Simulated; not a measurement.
A geometry from early in the relaxation of NH3 on the 1x1 (110) surface of 3C silicon carbide (cut with top plane C + Si), one in a 2x2 cell, started at the site 'hollow Si'.

Host crystal: 3C silicon carbide, with a band gap (PBE, scalar-relativistic without spin-orbit coupling).

```xyz
52
Lattice="6.1943 0.0000 0.0000 0.0000 8.7600 0.0000 0.0000 0.0000 27.0000" Properties=species:S:1:pos:R:3 pbc="T T T"
C      0.0000     3.2273     9.6400
C      0.0000     7.6073     9.6400
C      3.0971     3.2273     9.6400
C      3.0971     7.6073     9.6400
Si     1.5486     2.3762     9.8826
Si     1.5486     6.7562     9.8826
Si     4.6457     2.3762     9.8826
Si     4.6457     6.7562     9.8826
C      1.5486     1.0384    11.1621
C      1.5486     5.4184    11.1621
C      4.6457     1.0384    11.1621
C      4.6457     5.4184    11.1621
Si     0.0000    -0.0299    11.1216
Si     0.0000     4.3501    11.1216
Si     3.0971    -0.0299    11.1216
Si     3.0971     4.3501    11.1216
C      0.0000     3.2647    12.7216
C      0.0000     7.6447    12.7216
C      3.0971     3.2647    12.7216
C      3.0971     7.6447    12.7216
Si     1.5486     2.1693    12.7410
Si     1.5486     6.5493    12.7410
Si     4.6457     2.1693    12.7410
Si     4.6457     6.5493    12.7410
C      1.5477     1.0737    14.2610
C      1.5437     5.4725    14.2827
C      4.6466     1.0737    14.2615
C      4.6510     5.4724    14.2827
Si    -0.0001    -0.0215    14.2743
Si     0.0001     4.3752    14.2448
Si     3.0972    -0.0208    14.2498
Si     3.0974     4.3848    14.2421
C      0.0006     3.2433    15.8087
C      0.0000     7.6524    15.9032
C      3.0979     3.2613    15.7938
C      3.0975     7.6129    15.8345
Si     1.5602     2.1878    15.8244
Si     1.5408     6.5603    15.8900
Si     4.6356     2.1873    15.8256
Si     4.6540     6.5598    15.8900
C      1.5819     1.0987    17.2878
C      1.5492     5.4189    17.3702
C      4.6144     1.0979    17.2898
C      4.6464     5.4180    17.3713
Si     0.0018     0.2500    17.2358
Si     0.0012     4.5705    17.0933
Si     3.0978     0.2315    17.0634
Si     3.0974     4.5708    17.0915
N      0.0103     0.6738    19.5022
H      0.9726     0.8623    19.8018
H     -0.4873     1.6008    19.3986
H     -0.5103     0.0725    20.1632
```

Set-up: 52 atoms, 7.7 Å thick at the start under the adsorbate (thin: gaps and levels are the slab's own); mesh 3x3x1; 0.01 eV smearing; dipole correction on; one frame; no symmetry held; no spin, no spin-orbit, no U, no dispersion correction.

### Question
Which of the free atoms feel forces over three tenths of the largest in PBE, and what are they? Held atoms (counted from 1): 1, 2, 3, 4, 5, 6, 7, 8, 9, 10, 11, 12, 13, 14, 15, 16, 17, 18, 19, 20, 21, 22, 23, 24.

### Answer


```json
[
 {"atom": "H51", "Fx (eV/Å)": "0.42", "Fy": "-1.23", "Fz": "0.00"},
 {"atom": "N49", "Fx (eV/Å)": "-0.58", "Fy": "0.12", "Fz": "-0.06"},
 {"atom": "H52", "Fx (eV/Å)": "0.31", "Fy": "0.35", "Fz": "-0.13"},
 {"atom": "Si45", "Fx (eV/Å)": "0.04", "Fy": "-0.05", "Fz": "0.47"}
]
```
